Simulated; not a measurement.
Start of a relaxation of Ga(P,As) alloy cell Ga2AsP (zinc blende start), prepared with a machine-learned potential:

```xyz
64
Lattice="11.2520 -0.0006 -0.0002 -0.0006 11.2520 -0.0001 -0.0002 -0.0001 11.2517" Properties=species:S:1:pos:R:3 pbc="T T T"
Ga     5.5168    -0.0176     0.0019
Ga     8.4840     2.8902    -0.0476
Ga     8.4262    -0.0119     2.8052
Ga    -0.0636     0.0607    -0.0720
Ga     2.8588     2.7570    -0.0749
Ga     5.7591     5.6155    -0.0204
Ga     8.4451     8.3293    -0.0253
Ga     2.8628    -0.0724     2.8694
Ga     5.5793     2.7510     2.8828
Ga     8.5002     5.6829     2.7729
Ga     5.5899     0.0491     5.6925
Ga     8.4299     2.8282     5.7573
Ga     8.4259     0.0990     8.4354
Ga    -0.0568     5.6912     0.0458
Ga     2.8017     8.4371     0.1138
Ga    -0.0628     2.8895     2.7360
Ga     2.7541     5.6871     2.7613
Ga     5.6385     8.4296     2.6947
Ga     0.0652    -0.0735     5.5706
Ga     2.8584     2.7637     5.5658
Ga     5.6831     5.6858     5.6758
Ga     8.4486     8.3194     5.6154
Ga     2.9330    -0.0107     8.4362
Ga     5.7007     2.7795     8.5100
Ga     8.4373     5.6138     8.4530
Ga     0.0502     8.3859     2.8924
Ga    -0.0755     5.6670     5.6799
Ga     2.7638     8.4960     5.6861
Ga    -0.1104     2.8329     8.4195
Ga     2.7481     5.6837     8.3776
Ga     5.6337     8.4461     8.3201
Ga    -0.0201     8.3207     8.4601
As     7.0287     1.4256     1.3703
P      9.8247     4.2694     1.3725
As     9.8436     1.4237     4.2360
As     1.4213     1.3848     1.4207
As     4.2344     4.2239     1.3926
P      7.0628     7.0176     1.3933
As     9.8680     9.8031     1.4084
P      4.2216     1.3509     4.2370
As     7.0635     4.2348     4.2214
P      9.8632     7.0150     4.2126
P      7.0095     1.4194     7.0589
P      9.8150     4.2617     7.0589
P      9.8117     1.4525     9.8296
P      1.3675     7.0490     1.4173
P      4.2050     9.8421     1.4232
As     1.3780     4.2449     4.2315
As     4.2071     7.0682     4.2215
As     7.0053     9.8342     4.2402
As     1.4134     1.3995     7.0466
As     4.2442     4.2047     7.0554
P      7.0648     7.0210     7.0515
As     9.8368     9.8216     7.0392
P      4.2544     1.3940     9.8286
P      7.0768     4.2188     9.8239
P      9.8278     6.9845     9.8393
P      1.4388     9.8087     4.2161
P      1.3728     7.0507     7.0134
P      4.2208     9.8522     7.0133
As     1.3703     4.2374     9.8533
As     4.2321     7.0444     9.8447
As     7.0279     9.8412     9.8410
As     1.4158     9.8320     9.8371
```

Computed with PBE (plane waves to 420 eV, PAW). Spin–orbit coupling is left out. Its k-point mesh 2×2×2 shifted by 0.5, 0.5, 0.5, Fermi–Dirac width 0.01 eV.

Held fixed: nothing of the cell; free forces relaxed under 0.03 eV/Å.

### Question
What does it relax into, and how much energy is released?

### Answer
The energy falls by 0.193 eV, and the end has space group P1.

```xyz
64
Lattice="11.2466 -0.0036 -0.0007 -0.0036 11.2461 -0.0009 -0.0007 -0.0009 11.2443" Properties=species:S:1:pos:R:3 pbc="T T T"
Ga     5.5483    -0.0160     0.0000
Ga     8.4636     2.8651    -0.0359
Ga     8.4280    -0.0101     2.8105
Ga    -0.0424     0.0363    -0.0521
Ga     2.8495     2.7743    -0.0560
Ga     5.7098     5.6096    -0.0140
Ga     8.4354     8.3599    -0.0192
Ga     2.8442    -0.0554     2.8542
Ga     5.5886     2.7723     2.8596
Ga     8.4716     5.6531     2.7782
Ga     5.5965     0.0264     5.6660
Ga     8.4303     2.8185     5.7056
Ga     8.4283     0.0639     8.4340
Ga    -0.0360     5.6665     0.0338
Ga     2.7996     8.4358     0.0792
Ga    -0.0453     2.8656     2.7635
Ga     2.7694     5.6617     2.7728
Ga     5.6268     8.4310     2.7297
Ga     0.0465    -0.0517     5.5789
Ga     2.8429     2.7778     5.5801
Ga     5.6626     5.6621     5.6550
Ga     8.4304     8.3549     5.6156
Ga     2.8899    -0.0101     8.4359
Ga     5.6687     2.7837     8.4861
Ga     8.4288     5.6165     8.4403
Ga     0.0391     8.4006     2.8607
Ga    -0.0480     5.6494     5.6611
Ga     2.7723     8.4755     5.6618
Ga    -0.0744     2.8249     8.4230
Ga     2.7634     5.6565     8.3934
Ga     5.6274     8.4391     8.3483
Ga    -0.0116     8.3591     8.4478
As     7.0188     1.4151     1.3813
P      9.8263     4.2527     1.3806
As     9.8406     1.4159     4.2295
As     1.4156     1.3942     1.4064
As     4.2281     4.2166     1.3935
P      7.0510     7.0146     1.3907
As     9.8507     9.8044     1.4020
P      4.2174     1.3661     4.2302
As     7.0500     4.2253     4.2249
P      9.8482     7.0138     4.2165
P      7.0171     1.4156     7.0508
P      9.8149     4.2395     7.0490
P      9.8142     1.4394     9.8253
P      1.3789     7.0406     1.4161
P      4.2040     9.8345     1.4159
As     1.3828     4.2379     4.2193
As     4.2069     7.0577     4.2171
As     7.0052     9.8226     4.2288
As     1.4132     1.3943     7.0327
As     4.2368     4.2056     7.0400
P      7.0510     7.0162     7.0402
As     9.8346     9.8174     7.0286
P      4.2426     1.3907     9.8260
P      7.0601     4.2173     9.8260
P      9.8267     6.9920     9.8363
P      1.4250     9.8132     4.2171
P      1.3769     7.0398     7.0160
P      4.2162     9.8458     7.0165
As     1.3731     4.2286     9.8395
As     4.2255     7.0382     9.8382
As     7.0169     9.8352     9.8279
As     1.4112     9.8281     9.8362
```
